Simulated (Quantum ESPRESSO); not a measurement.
## Quantum ESPRESSO run on Nb6SnGe (Pm-3, 8 atoms in the cell): self-consistent single point

Level of theory: PBEsol, GBRV 1.5 ultrasoft (PBESOL) pseudopotentials (plane waves; Quantum ESPRESSO).

Input as run:

```fortran
&CONTROL
    calculation = 'scf'
    prefix = 'run'
    outdir = './work'
    pseudo_dir = './'
    tprnfor = .true.
    tstress = .true.
/
&SYSTEM
    ibrav = 0
    nat = 8
    ntyp = 3
    ecutwfc = 50
    ecutrho = 400
    occupations = 'smearing'
    smearing = 'gauss'
    degauss = 0.0073499
/
&ELECTRONS
    conv_thr = 1.0e-11
    mixing_beta = 0.7
/
ATOMIC_SPECIES
Nb    92.9064  nb_pbesol_v1.uspp.F.UPF
Sn   118.7100  sn_pbesol_v1.4.uspp.F.UPF
Ge    72.6300  ge_pbesol_v1.4.uspp.F.UPF
CELL_PARAMETERS {angstrom}
   5.257680000     0.000000000     0.000000000
   0.000000000     5.257680000     0.000000000
   0.000000000     0.000000000     5.257680000
ATOMIC_POSITIONS {angstrom}
Nb    0.000000000    2.628840000    3.902197519
Nb    0.000000000    2.628840000    1.355482481
Nb    3.902197519    0.000000000    2.628840000
Nb    1.355482481    0.000000000    2.628840000
Nb    2.628840000    3.902197519    0.000000000
Nb    2.628840000    1.355482481    0.000000000
Sn    0.000000000    0.000000000    0.000000000
Ge    2.628840000    2.628840000    2.628840000
K_POINTS {automatic}
4 4 4  0 0 0
```

The program printed (abridged):

```
     Message from routine setup:
     using ibrav=0 with symmetry is DISCOURAGED, use correct ibrav instead
     G-vector sticks info
     --------------------
     sticks:   dense  smooth     PW     G-vecs:    dense   smooth      PW
     Sum        3149    1581    457               132451    46897    7249

     bravais-lattice index     =            0
     lattice parameter (alat)  =       9.9356  a.u.
     unit-cell volume          =     980.7968 (a.u.)^3
     number of atoms/cell      =            8
     number of atomic types    =            3
     number of electrons       =       106.00
     number of Kohn-Sham states=           64
     kinetic-energy cutoff     =      50.0000  Ry
     charge density cutoff     =     400.0000  Ry
     scf convergence threshold =      1.0E-11
     mixing beta               =       0.7000
     number of iterations used =            8  plain     mixing
     Exchange-correlation= SLA  PW   PSX  PSC
                           (   1   4  10   8   0   0   0)

     crystal axes: (cart. coord. in units of alat)
               a(1) = (   1.000000   0.000000   0.000000 )
               a(2) = (   0.000000   1.000000   0.000000 )
               a(3) = (   0.000000   0.000000   1.000000 )

     reciprocal axes: (cart. coord. in units 2 pi/alat)
               b(1) = (  1.000000  0.000000  0.000000 )
               b(2) = (  0.000000  1.000000  0.000000 )
               b(3) = (  0.000000  0.000000  1.000000 )

     ./nb_pbesol_v1.uspp.F.UPF
     Pseudo is Ultrasoft + core correction, Zval = 13.0
     Using radial grid of  887 points,  6 beta functions with:
     Q(r) pseudized with  6 coefficients,  rinner =    1.000   1.000   1.000
                                                       1.000   1.000

     ./sn_pbesol_v1.4.uspp.F.UPF
     Pseudo is Ultrasoft + core correction, Zval = 14.0
     Using radial grid of  891 points,  6 beta functions with:
     Q(r) pseudized with  8 coefficients,  rinner =    1.350   1.350   1.350
                                                       1.350   1.350

     ./ge_pbesol_v1.4.uspp.F.UPF
     Pseudo is Ultrasoft + core correction, Zval = 14.0
     Using radial grid of  873 points,  6 beta functions with:
     Q(r) pseudized with  8 coefficients,  rinner =    1.400   1.400   1.400
                                                       1.400   1.400

     atomic species   valence    mass     pseudopotential
     Nb               13.00    92.90640     Nb( 1.00)
     Sn               14.00   118.71000     Sn( 1.00)
     Ge               14.00    72.63000     Ge( 1.00)

     24 Sym. Ops., with inversion, found

   Cartesian axes

     site n.     atom                  positions (alat units)
         1        Nb     tau(   1) = (   0.0000000   0.5000000   0.7421900  )
         2        Nb     tau(   2) = (   0.0000000   0.5000000   0.2578100  )
         3        Nb     tau(   3) = (   0.7421900   0.0000000   0.5000000  )
         4        Nb     tau(   4) = (   0.2578100   0.0000000   0.5000000  )
         5        Nb     tau(   5) = (   0.5000000   0.7421900   0.0000000  )
         6        Nb     tau(   6) = (   0.5000000   0.2578100   0.0000000  )
         7        Sn     tau(   7) = (   0.0000000   0.0000000   0.0000000  )
         8        Ge     tau(   8) = (   0.5000000   0.5000000   0.5000000  )

     number of k points=    11  Gaussian smearing, width (Ry)=  0.0073
                       cart. coord. in units 2pi/alat
        k(    1) = (   0.0000000   0.0000000   0.0000000), wk =   0.0312500
        k(    2) = (   0.0000000   0.0000000   0.2500000), wk =   0.1875000
        k(    3) = (   0.0000000   0.0000000  -0.5000000), wk =   0.0937500
   [... 8 lines left out ...]

     Dense  grid:   132451 G-vectors     FFT dimensions: (  64,  64,  64)

     Smooth grid:    46897 G-vectors     FFT dimensions: (  45,  45,  45)

     Initial potential from superposition of free atoms

     starting charge     104.9843, renormalised to     106.0000

     Self-consistent Calculation

     iteration #  1     ecut=    50.00 Ry     beta= 0.70
     Davidson diagonalization with overlap
     ethr =  1.00E-02,  avg # of iterations =  2.0

     total energy              =   -1079.40553472 Ry
     estimated scf accuracy    <       1.22541756 Ry

     iteration #  2     ecut=    50.00 Ry     beta= 0.70
     Davidson diagonalization with overlap
     ethr =  1.16E-03,  avg # of iterations =  3.5

     total energy              =   -1079.63213147 Ry
     estimated scf accuracy    <       0.65892782 Ry

     iteration #  3     ecut=    50.00 Ry     beta= 0.70
     Davidson diagonalization with overlap
     ethr =  6.22E-04,  avg # of iterations =  2.9

     total energy              =   -1079.80347354 Ry
     estimated scf accuracy    <       0.07630836 Ry

   [... 6 blocks of this kind left out ...]

     iteration # 10     ecut=    50.00 Ry     beta= 0.70
     Davidson diagonalization with overlap
     ethr =  3.35E-12,  avg # of iterations =  3.9

     total energy              =   -1079.82243521 Ry
     estimated scf accuracy    <          5.0E-11 Ry

     iteration # 11     ecut=    50.00 Ry     beta= 0.70
     Davidson diagonalization with overlap
     ethr =  1.00E-13,  avg # of iterations =  5.0

     End of self-consistent calculation

          k = 0.0000 0.0000 0.0000 (  5887 PWs)   bands (ev):

   -37.6900 -37.6124 -37.6124 -37.3630 -37.3630 -37.3630 -14.7193 -14.7193
   -14.5644 -13.9108 -13.9108 -13.9108 -13.5302 -13.5302 -13.5302 -13.5099
   -13.5099 -13.5099 -13.3981 -13.3981 -13.3981 -12.7963 -12.7963 -12.7963
    -7.1291  -7.1291  -7.1187  -7.1187  -7.1187  -3.9817  -3.9817  -3.9478
    -3.9478  -3.9478   7.2835   8.6737  13.1682  13.1682  13.1682  13.5325
    13.5325  13.5325  13.9401  13.9401  14.4427  14.9979  14.9979  14.9979
    15.5154  16.2768  16.2768  16.2768  16.7795  16.7795  18.5131  19.3058
    19.3058  19.3058  20.3907  20.3907  20.4926  20.6275  20.6286  20.6296

          k = 0.0000 0.0000 0.2500 (  5814 PWs)   bands (ev):

   -37.6728 -37.6210 -37.5872 -37.3987 -37.3630 -37.3630 -14.7094 -14.6592
   -14.4115 -13.9051 -13.9038 -13.8476 -13.5803 -13.5756 -13.5651 -13.5152
   -13.4714 -13.4540 -13.4134 -13.4095 -13.3963 -13.0746 -12.7970 -12.7969
    -7.1293  -7.1281  -7.1208  -7.1187  -7.1185  -3.9824  -3.9784  -3.9545
    -3.9476  -3.9468   7.5693   8.6147  12.6907  13.1049  13.2736  13.3008
    13.6863  13.7186  14.0323  14.6543  14.7752  14.9673  14.9777  15.0242
    15.6693  16.2414  16.2909  16.3038  16.8282  16.8785  18.4709  19.0807
    19.0851  19.3435  19.8346  19.9750  20.0706  20.1431  20.2459  20.2634

   [... 9 blocks of this kind left out ...]

     the Fermi energy is    16.8629 ev

!    total energy              =   -1079.82243521 Ry
     estimated scf accuracy    <          9.5E-12 Ry
     smearing contrib. (-TS)   =      -0.00241465 Ry
     internal energy E=F+TS    =   -1079.82002056 Ry

     The total energy is F=E-TS. E is the sum of the following terms:
     one-electron contribution =    -247.44113684 Ry
     hartree contribution      =     192.67564244 Ry
     xc contribution           =    -210.28149887 Ry
     ewald contribution        =    -814.77302730 Ry

     convergence has been achieved in  11 iterations

     Forces acting on atoms (cartesian axes, Ry/au):

     atom    1 type  1   force =     0.00000000    0.00000000   -0.00464496
     atom    2 type  1   force =     0.00000000    0.00000000    0.00464496
     atom    3 type  1   force =    -0.00464496    0.00000000    0.00000000
     atom    4 type  1   force =     0.00464496    0.00000000    0.00000000
     atom    5 type  1   force =     0.00000000   -0.00464496   -0.00000000
     atom    6 type  1   force =     0.00000000    0.00464496   -0.00000000
     atom    7 type  2   force =     0.00000000    0.00000000    0.00000000
     atom    8 type  3   force =     0.00000000    0.00000000    0.00000000

     Total force =     0.011378     Total SCF correction =     0.000011

          total   stress  (Ry/bohr**3)                   (kbar)     P=      -82.31
  -0.00055951   0.00000000   0.00000000          -82.31        0.00        0.00
   0.00000000  -0.00055951   0.00000000            0.00      -82.31        0.00
   0.00000000   0.00000000  -0.00055951            0.00        0.00      -82.31

   JOB DONE.
```

The run converged in 11 iterations.

The starting cell comes from a database of computed structures (which also holds hypothetical and non-ambient phases and stackings), without a prior relaxation at this level. Spin polarisation is off. With a pressure of about -8 GPa the cell is away from its equilibrium volume at this level.

Cost on one core of a shared machine: roughly 80 s.
